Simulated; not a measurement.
# CuI, element substitutions

Take CuI in the zinc blende structure (space group F-43m, No. 216) as the base.

```yaml
crystal:
  lattice:
    - [0.00000, 2.96965, 2.96965]
    - [2.96965, 0.00000, 2.96965]
    - [2.96965, 2.96965, 0.00000]
  atoms:
    - { symbol: I, position: [0.75000, 0.75000, 0.75000] }
    - { symbol: Cu, position: [0.00000, 0.00000, 0.00000] }
```

Each row replaces one element on all its sites; cell and atoms are relaxed.

Levels (PAW): PBEsol (420 eV, scalar-relativistic without spin-orbit coupling); r2SCAN (500 eV, spin-orbit coupling left out).

Pressures by level, all at the geometries relaxed with PBEsol:

```json
[
 {"case": "base", "PBEsol": "0.0 GPa", "r2SCAN": "2.0 GPa"},
 {"case": "I → S", "PBEsol": "0.0 GPa", "r2SCAN": "___"},
 {"case": "Cu → Ge", "PBEsol": "0.0 GPa", "r2SCAN": "___"}
]
```

Question: What belongs in the blanks?

Answer: 
- I → S, r2SCAN: 2.4 GPa
- Cu → Ge, r2SCAN: 1.1 GPa

Single points use the geometry relaxed with PBEsol. Their cutoffs differ, which shifts pressures a little. No phonon test of stability was made. As relaxed here, GeI is a hypothetical phase, not in the database extracts checked. For CuS in this form, whether it has been made was not checked. All final runs are without spin polarisation. An odd electron count without spin: CuS and GeI.
